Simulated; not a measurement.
Start of a relaxation of Hf-slab on WSe2 (a run towards one local minimum of the spacing) (WSe2 trigonal-prismatic (1H); facing atoms over hollows or bridges; layers strained to one cell):

```yaml
crystal:
  lattice:
    - [3.28548, 0.00000, 0.00000]
    - [-1.64274, 2.84531, 0.00000]
    - [0.00000, 0.00000, 31.76000]
  atoms:
    - { symbol: Se, position: [0.66667, 0.33333, 0.28338] }
    - { symbol: W, position: [0.33333, 0.66667, 0.33627] }
    - { symbol: Se, position: [0.66667, 0.33333, 0.38917] }
    - { symbol: Hf, position: [0.33333, 0.66667, 0.48048] }
    - { symbol: Hf, position: [0.66667, 0.33333, 0.55919] }
    - { symbol: Hf, position: [0.33333, 0.66667, 0.63791] }
    - { symbol: Hf, position: [0.66667, 0.33333, 0.71662] }
```

Computed with PBE+D3(BJ) (plane waves to 420 eV, PAW). Spin–orbit coupling is left out. Its k-point mesh 15×15×1, Fermi–Dirac width 0.05 eV. A dipole correction is on.

Held fixed: the whole cell; x and y of atoms 6, 7 are held; free forces relaxed under 0.012 eV/Å.

**Question.** What does it relax into, and how much energy is released?

**Answer.** The energy falls by 0.639 eV, and the end has space group P3m1, which the start had and the run cannot lower; the largest move of an atom within the cell is 0.577 Å (Se3).

```yaml
crystal:
  lattice:
    - [3.28548, 0.00000, 0.00000]
    - [-1.64274, 2.84531, 0.00000]
    - [0.00000, 0.00000, 31.76000]
  atoms:
    - { symbol: Se, position: [0.66667, 0.33333, 0.29863] }
    - { symbol: W, position: [0.33333, 0.66667, 0.35152] }
    - { symbol: Se, position: [0.66667, 0.33333, 0.40733] }
    - { symbol: Hf, position: [0.33333, 0.66667, 0.47156] }
    - { symbol: Hf, position: [0.66667, 0.33333, 0.54661] }
    - { symbol: Hf, position: [0.33333, 0.66667, 0.62732] }
    - { symbol: Hf, position: [0.66667, 0.33333, 0.70004] }
```
